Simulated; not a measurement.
Registries of ZnO-ML on TaS2 (TaS2 trigonal-prismatic (1H); the planes next to the gap being S below and O/Zn above; ZnO-ML a predicted or substrate-bound sheet, here free; layers strained to one cell); energies are over the lowest registry tried, which need not be among these:

A. parallel, shifted by (1/3,2/3); facing Zn atop S
B. antiparallel, no shift; facing Zn atop S
C. parallel, no shift; facing O atop S
D. parallel, shifted by (2/3,1/3); facing atoms over hollows or bridges

Level of theory: PBE+D3(BJ) (plane waves to 420 eV, PAW). Spin–orbit coupling is left out; the runs are not spin-polarised. A dipole correction is on.

Question: Order them by energy over the lowest registry, lowest first.

Answer: A (0.0 meV/Å²), B (1.6 meV/Å²), D (6.5 meV/Å²), C (13.2 meV/Å²)
